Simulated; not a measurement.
Structure of molten silicon nitride (Si₄₅N₆₀) (periodic cell): The frame is taken from the liquid, at a set temperature of 3300 K (mean kinetic temperature of the stretch 3325 K), run with the CHGNet potential and a short-range wall. N atoms were pushed apart under 1.9 Å during the dynamics, to hinder bonds among them. The volume is set by the preparation, not predicted. It is a model cell: composition and starting density were chosen by hand, and all elements were melted together. Levels lie close to the Fermi energy in this frame, and no moments were tried. The stretch lasted under a few ps.

```
N4Si3
1.0
   10.46133     0.00000     0.00000
    0.00000    10.46133     0.00000
    0.00000     0.00000    10.46133
Si N
45 60
Direct
  0.13721   0.10207   0.48520
  0.97863   0.18204   0.26124
  0.70967   0.28012   0.53578
  0.12417   0.91745   0.20054
  0.22025   0.65251   0.25963
  0.01595   0.83522   0.59316
  0.94827   0.10755   0.02437
  0.15320   0.54969   0.97908
  0.77165   0.80780   0.58571
  0.44670   0.99622   0.13347
  0.55433   0.05924   0.68211
  0.75463   0.44352   0.71855
  0.44928   0.52625   0.35055
  0.67420   0.03007   0.41419
  0.57568   0.04611   0.91212
  0.02066   0.74230   0.03220
  0.67538   0.44768   0.15839
  0.80527   0.95192   0.79670
  0.56634   0.77716   0.87394
  0.79723   0.55382   0.44509
  0.11843   0.98656   0.93306
  0.86332   0.81506   0.31952
  0.54581   0.59294   0.61149
  0.25828   0.62324   0.64056
  0.39718   0.56814   0.99790
  0.22703   0.42253   0.21491
  0.23784   0.30156   0.65196
  0.48271   0.82875   0.53331
  0.00834   0.32185   0.48509
  0.37146   0.78997   0.24957
  0.13883   0.29559   0.94087
  0.30204   0.84322   0.92904
  0.39424   0.28087   0.90053
  0.48593   0.19344   0.22790
  0.62157   0.72818   0.24790
  0.24397   0.14841   0.13964
  0.44640   0.41471   0.68920
  0.95446   0.47457   0.24503
  0.60870   0.49699   0.88538
  0.89434   0.39630   0.95916
  0.09545   0.53676   0.52148
  0.28329   0.93639   0.66697
  0.80497   0.18727   0.78904
  0.41269   0.15195   0.53560
  0.71315   0.14482   0.18434
  0.09122   0.60537   0.11528
  0.65535   0.12872   0.82275
  0.48888   0.78420   0.37152
  0.29102   0.97292   0.11936
  0.37561   0.38495   0.30188
  0.59942   0.64812   0.78460
  0.67057   0.91039   0.90580
  0.93247   0.32118   0.32257
  0.17589   0.82159   0.04254
  0.71489   0.86176   0.37802
  0.53687   0.34825   0.83591
  0.41024   0.99087   0.58917
  0.75463   0.72149   0.13307
  0.19319   0.47899   0.60486
  0.60706   0.27750   0.17230
  0.05608   0.42562   0.91530
  0.37929   0.61360   0.23042
  0.94305   0.87387   0.15820
  0.13429   0.28938   0.15486
  0.94984   0.99320   0.89219
  0.61714   0.54644   0.29933
  0.35633   0.77948   0.65864
  0.62727   0.93851   0.58197
  0.86604   0.12080   0.15853
  0.88213   0.84529   0.68967
  0.16437   0.64717   0.82883
  0.12364   0.12385   0.01413
  0.12070   0.68575   0.60466
  0.56714   0.08399   0.30058
  0.56665   0.14753   0.54146
  0.91808   0.83243   0.47145
  0.72326   0.58035   0.59454
  0.83548   0.45731   0.12477
  0.42636   0.07329   0.81527
  0.50338   0.83261   0.15594
  0.78575   0.14535   0.37631
  0.37843   0.55258   0.76417
  0.94069   0.48090   0.54616
  0.38038   0.26221   0.65651
  0.14691   0.93823   0.55874
  0.10802   0.23189   0.58128
  0.58460   0.05937   0.08567
  0.37082   0.20507   0.06992
  0.03031   0.68247   0.87891
  0.59520   0.39743   0.65028
  0.84962   0.61721   0.30336
  0.76323   0.70575   0.01811
  0.42023   0.52322   0.52719
  0.12323   0.54461   0.37039
  0.87011   0.23219   0.92975
  0.18588   0.79956   0.27042
  0.07454   0.05582   0.32718
  0.42623   0.72629   0.95747
  0.28178   0.16107   0.44461
  0.27074   0.45283   0.02792
  0.22887   0.27984   0.80946
  0.23277   0.92374   0.83224
  0.80807   0.29657   0.67359
  0.58382   0.52990   0.05110
  0.76564   0.48694   0.85745
```

All values below come from PBE, scalar-relativistic without spin-orbit coupling (plane waves to 420 eV, PAW). Sampling: the zone centre alone; Fermi-Dirac width 0.1 eV; no spin polarisation. One k-point is coarse where levels lie close to the Fermi energy, as here: forces can move by some tenths of an eV/Å on a denser mesh.

What static pressure (without the ions' kinetic part) does the frame have on this sampling and cutoff?

5.44 GPa

Give the forces on the atoms.


```json
[
 {"atom": "Si1", "Fx": "2.78", "Fy": "-4.10", "Fz": "-2.12"},
 {"atom": "Si2", "Fx": "0.63", "Fy": "-2.24", "Fz": "1.76"},
 {"atom": "Si3", "Fx": "-2.41", "Fy": "0.45", "Fz": "-2.22"},
 {"atom": "Si4", "Fx": "-3.08", "Fy": "2.88", "Fz": "-2.52"},
 {"atom": "Si5", "Fx": "-7.37", "Fy": "-7.38", "Fz": "0.60"},
 {"atom": "Si6", "Fx": "4.94", "Fy": "-2.13", "Fz": "-0.25"},
 {"atom": "Si7", "Fx": "-1.80", "Fy": "-0.46", "Fz": "-4.81"},
 {"atom": "Si8", "Fx": "-2.41", "Fy": "1.27", "Fz": "-5.70"},
 {"atom": "Si9", "Fx": "-1.90", "Fy": "-0.02", "Fz": "-4.77"},
 {"atom": "Si10", "Fx": "3.67", "Fy": "-3.04", "Fz": "1.22"},
 {"atom": "Si11", "Fx": "-1.08", "Fy": "-0.43", "Fz": "2.21"},
 {"atom": "Si12", "Fx": "-1.22", "Fy": "-0.07", "Fz": "-9.75"},
 {"atom": "Si13", "Fx": "1.08", "Fy": "-3.16", "Fz": "1.97"},
 {"atom": "Si14", "Fx": "-1.23", "Fy": "-1.17", "Fz": "1.24"},
 {"atom": "Si15", "Fx": "-5.05", "Fy": "-2.06", "Fz": "5.44"},
 {"atom": "Si16", "Fx": "-0.32", "Fy": "1.43", "Fz": "0.66"},
 {"atom": "Si17", "Fx": "-3.36", "Fy": "-1.55", "Fz": "1.89"},
 {"atom": "Si18", "Fx": "3.11", "Fy": "0.75", "Fz": "1.02"},
 {"atom": "Si19", "Fx": "0.57", "Fy": "-1.19", "Fz": "0.58"},
 {"atom": "Si20", "Fx": "0.19", "Fy": "-2.65", "Fz": "1.49"},
 {"atom": "Si21", "Fx": "-1.51", "Fy": "-5.06", "Fz": "-2.73"},
 {"atom": "Si22", "Fx": "1.67", "Fy": "-1.11", "Fz": "-1.58"},
 {"atom": "Si23", "Fx": "2.46", "Fy": "2.96", "Fz": "1.79"},
 {"atom": "Si24", "Fx": "5.51", "Fy": "1.56", "Fz": "5.54"},
 {"atom": "Si25", "Fx": "1.87", "Fy": "-1.08", "Fz": "-0.30"},
 {"atom": "Si26", "Fx": "2.73", "Fy": "-2.52", "Fz": "0.20"},
 {"atom": "Si27", "Fx": "-6.24", "Fy": "5.01", "Fz": "-1.02"},
 {"atom": "Si28", "Fx": "-0.62", "Fy": "-0.30", "Fz": "1.85"},
 {"atom": "Si29", "Fx": "-3.58", "Fy": "2.24", "Fz": "0.59"},
 {"atom": "Si30", "Fx": "4.08", "Fy": "2.24", "Fz": "0.96"},
 {"atom": "Si31", "Fx": "1.67", "Fy": "-1.18", "Fz": "1.59"},
 {"atom": "Si32", "Fx": "3.87", "Fy": "-7.80", "Fz": "6.70"},
 {"atom": "Si33", "Fx": "0.17", "Fy": "-3.02", "Fz": "0.18"},
 {"atom": "Si34", "Fx": "-4.07", "Fy": "4.84", "Fz": "-0.96"},
 {"atom": "Si35", "Fx": "-1.72", "Fy": "2.06", "Fz": "1.83"},
 {"atom": "Si36", "Fx": "-1.57", "Fy": "-0.53", "Fz": "0.87"},
 {"atom": "Si37", "Fx": "-2.58", "Fy": "-0.93", "Fz": "1.33"},
 {"atom": "Si38", "Fx": "-0.39", "Fy": "3.27", "Fz": "-0.01"},
 {"atom": "Si39", "Fx": "-2.01", "Fy": "1.56", "Fz": "2.09"},
 {"atom": "Si40", "Fx": "-1.85", "Fy": "2.13", "Fz": "0.52"},
 {"atom": "Si41", "Fx": "-8.36", "Fy": "6.55", "Fz": "-1.30"},
 {"atom": "Si42", "Fx": "-1.73", "Fy": "-3.69", "Fz": "0.49"},
 {"atom": "Si43", "Fx": "-0.81", "Fy": "-3.59", "Fz": "-0.33"},
 {"atom": "Si44", "Fx": "-5.06", "Fy": "0.57", "Fz": "-1.84"},
 {"atom": "Si45", "Fx": "-5.14", "Fy": "0.25", "Fz": "2.70"},
 {"atom": "N46", "Fx": "-0.75", "Fy": "0.15", "Fz": "3.71"},
 {"atom": "N47", "Fx": "3.86", "Fy": "4.91", "Fz": "-5.96"},
 {"atom": "N48", "Fx": "-2.29", "Fy": "-0.21", "Fz": "2.41"},
 {"atom": "N49", "Fx": "-0.81", "Fy": "2.85", "Fz": "2.05"},
 {"atom": "N50", "Fx": "-1.09", "Fy": "-0.88", "Fz": "-1.65"},
 {"atom": "N51", "Fx": "0.23", "Fy": "-0.84", "Fz": "-0.06"},
 {"atom": "N52", "Fx": "0.03", "Fy": "-3.28", "Fz": "-2.37"},
 {"atom": "N53", "Fx": "2.48", "Fy": "2.54", "Fz": "2.96"},
 {"atom": "N54", "Fx": "-3.49", "Fy": "1.78", "Fz": "-2.12"},
 {"atom": "N55", "Fx": "-0.23", "Fy": "-1.42", "Fz": "-3.72"},
 {"atom": "N56", "Fx": "-3.37", "Fy": "1.33", "Fz": "3.68"},
 {"atom": "N57", "Fx": "0.59", "Fy": "1.58", "Fz": "-1.08"},
 {"atom": "N58", "Fx": "-0.67", "Fy": "0.85", "Fz": "-2.94"},
 {"atom": "N59", "Fx": "7.38", "Fy": "-10.24", "Fz": "6.22"},
 {"atom": "N60", "Fx": "5.57", "Fy": "4.88", "Fz": "-0.85"},
 {"atom": "N61", "Fx": "-4.86", "Fy": "0.64", "Fz": "1.13"},
 {"atom": "N62", "Fx": "-3.57", "Fy": "2.98", "Fz": "-1.25"},
 {"atom": "N63", "Fx": "2.76", "Fy": "-1.64", "Fz": "1.69"},
 {"atom": "N64", "Fx": "-0.14", "Fy": "0.01", "Fz": "1.41"},
 {"atom": "N65", "Fx": "1.82", "Fy": "0.39", "Fz": "2.81"},
 {"atom": "N66", "Fx": "-0.34", "Fy": "0.92", "Fz": "0.49"},
 {"atom": "N67", "Fx": "0.11", "Fy": "0.03", "Fz": "-1.99"},
 {"atom": "N68", "Fx": "3.26", "Fy": "-3.17", "Fz": "0.46"},
 {"atom": "N69", "Fx": "2.48", "Fy": "0.11", "Fz": "-1.32"},
 {"atom": "N70", "Fx": "-0.53", "Fy": "0.99", "Fz": "4.59"},
 {"atom": "N71", "Fx": "-1.11", "Fy": "0.27", "Fz": "4.79"},
 {"atom": "N72", "Fx": "-1.54", "Fy": "1.32", "Fz": "-0.89"},
 {"atom": "N73", "Fx": "-5.10", "Fy": "3.14", "Fz": "-3.20"},
 {"atom": "N74", "Fx": "0.28", "Fy": "-2.46", "Fz": "2.10"},
 {"atom": "N75", "Fx": "6.65", "Fy": "3.44", "Fz": "-0.50"},
 {"atom": "N76", "Fx": "-0.88", "Fy": "-1.04", "Fz": "-1.06"},
 {"atom": "N77", "Fx": "0.92", "Fy": "1.49", "Fz": "-1.89"},
 {"atom": "N78", "Fx": "1.66", "Fy": "-2.18", "Fz": "-2.95"},
 {"atom": "N79", "Fx": "3.30", "Fy": "-0.17", "Fz": "1.68"},
 {"atom": "N80", "Fx": "-1.08", "Fy": "0.89", "Fz": "-0.09"},
 {"atom": "N81", "Fx": "-0.34", "Fy": "-0.40", "Fz": "1.27"},
 {"atom": "N82", "Fx": "0.14", "Fy": "-2.99", "Fz": "-0.80"},
 {"atom": "N83", "Fx": "0.30", "Fy": "-2.00", "Fz": "-2.25"},
 {"atom": "N84", "Fx": "5.41", "Fy": "-0.21", "Fz": "-2.39"},
 {"atom": "N85", "Fx": "-0.28", "Fy": "2.99", "Fz": "1.90"},
 {"atom": "N86", "Fx": "-4.17", "Fy": "0.25", "Fz": "-0.63"},
 {"atom": "N87", "Fx": "2.19", "Fy": "0.82", "Fz": "-4.46"},
 {"atom": "N88", "Fx": "2.74", "Fy": "1.75", "Fz": "-2.27"},
 {"atom": "N89", "Fx": "1.12", "Fy": "-0.80", "Fz": "-1.35"},
 {"atom": "N90", "Fx": "5.37", "Fy": "1.75", "Fz": "-2.44"},
 {"atom": "N91", "Fx": "2.17", "Fy": "0.38", "Fz": "1.82"},
 {"atom": "N92", "Fx": "0.66", "Fy": "0.88", "Fz": "3.06"},
 {"atom": "N93", "Fx": "0.61", "Fy": "1.41", "Fz": "-2.16"},
 {"atom": "N94", "Fx": "1.56", "Fy": "0.40", "Fz": "-7.33"},
 {"atom": "N95", "Fx": "1.86", "Fy": "1.38", "Fz": "1.49"},
 {"atom": "N96", "Fx": "5.39", "Fy": "-1.80", "Fz": "5.08"},
 {"atom": "N97", "Fx": "-0.82", "Fy": "1.43", "Fz": "-1.22"},
 {"atom": "N98", "Fx": "-1.40", "Fy": "2.88", "Fz": "-0.81"},
 {"atom": "N99", "Fx": "1.26", "Fy": "-0.33", "Fz": "-1.07"},
 {"atom": "N100", "Fx": "3.45", "Fy": "-0.62", "Fz": "1.54"},
 {"atom": "N101", "Fx": "0.47", "Fy": "-0.80", "Fz": "4.54"},
 {"atom": "N102", "Fx": "-4.73", "Fy": "5.90", "Fz": "-6.91"},
 {"atom": "N103", "Fx": "1.06", "Fy": "-0.99", "Fz": "-1.12"},
 {"atom": "N104", "Fx": "-2.95", "Fy": "0.03", "Fz": "-3.50"},
 {"atom": "N105", "Fx": "4.85", "Fy": "-0.84", "Fz": "6.64"}
]
```
(forces in eV/Å)
